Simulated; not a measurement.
A structure of BN 3C slid on a shuffle plane off equilibrium:

```
CELL_PARAMETERS angstrom
      2.56305     0.00000     0.00000
     -1.28153     2.21967     0.00000
      1.02522     0.00000    12.55633
ATOMIC_POSITIONS crystal
  B  0.00000 0.00000 0.00000
  N  0.95000 0.00000 0.12500
  B  0.26667 0.66667 0.16667
  N  0.21667 0.66667 0.29167
  B  0.53333 0.33334 0.33333
  N  0.48333 0.33334 0.45833
  B  0.80000 0.00000 0.50000
  N  0.75000 0.00000 0.62500
  B  0.06667 0.66667 0.66667
  N  0.01667 0.66667 0.79167
  B  0.33333 0.33334 0.83333
  N  0.68333 0.33334 0.95833
```

Method: PBE (plane waves to 420 eV, PAW). Scalar-relativistic, without spin–orbit coupling. Its k-point mesh 9×9×2, Fermi–Dirac width 0.01 eV.

Task: What forces act on the atoms (eV/Å, in the order given)?

Result: 
```
atom      Fx      Fy      Fz
----  ------  ------  ------
B1     0.054  -0.631   0.198
N2    -0.217  -0.005   0.330
B3     0.028  -0.002  -0.146
N4    -0.019   0.000   0.163
B5     0.003   0.000  -0.158
N6     0.001   0.004   0.160
B7     0.014   0.006  -0.162
N8     0.031   0.008   0.151
B9     0.125   0.256  -0.382
N10    0.219   1.078  -0.981
B11    2.173  -0.198  -0.847
N12   -2.411  -0.518   1.674
```
